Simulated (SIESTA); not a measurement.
SIESTA run on BaTiO3 (R3m, 5 atoms in the cell): self-consistent single point.

Level of theory: LDA PW92, numerical atomic orbitals TZDP, PseudoDojo LDA standard norm-conserving potentials (rewritten from UPF to PSML) (SIESTA 5.4.2).

```yaml
crystal:
  lattice:
    - [2.83401, 1.63622, 2.32388]
    - [-2.83401, 1.63622, 2.32388]
    - [0.00000, -3.27244, 2.32388]
  atoms:
    - { symbol: Ba, position: [0.00731, 0.00731, 0.00731] }
    - { symbol: Ti, position: [0.51333, 0.51333, 0.51333] }
    - { symbol: O, position: [0.48895, 0.97972, 0.48895] }
    - { symbol: O, position: [0.48895, 0.48895, 0.97972] }
    - { symbol: O, position: [0.97972, 0.48895, 0.48895] }
```

Reference input (self-consistent single point, DFT, LDA PW92, numerical atomic orbitals TZP, PseudoDojo LDA standard norm-conserving potentials (rewritten from UPF to PSML)): XC.functional = LDA; XC.authors = PW92; potentials = PseudoDojo LDA standard; PAO.BasisSize = TZP; PAO.EnergyShift = 0.01 Ry; MeshCutoff = 400 Ry; kgrid.MonkhorstPack = 2 2 2; OccupationFunction = FD; ElectronicTemperature = 10 meV; MaxSCFIterations = 150; SCF.Mixer.Method = Pulay; SCF.Mixer.Weight = 0.2. This run's input differs from it in these lines:

```diff
@@ -28,3 +28,3 @@
 XC.authors                   PW92
-PAO.BasisSize                TZP
+PAO.BasisSize                TZDP
 PAO.EnergyShift              0.01 Ry
```

Output, abridged:

```
reinit: Reading from file input.fdf

reinit: System Name: BaTiO3
reinit: System Label: siesta

POLgen: Polarization orbital for state 2p
Split-norm parameter is too small, (degenerate 2nd zeta):   0.150000

Stopping Program from Node:    0
Stopping Program from Node:    0
```

The program stopped while generating oxygen's basis, before any SCF iteration. TZDP asks for a second zeta of the polarization orbital, which TZP doesn't, and the split-norm parameter of 0.15 was too small to make one distinct from the first.

The starting cell comes from a database of computed structures (which also holds hypothetical and non-ambient phases and stackings), without a prior relaxation at this level. Its lattice was rescaled by up to half a per cent. One atom was moved a little off its site on purpose.
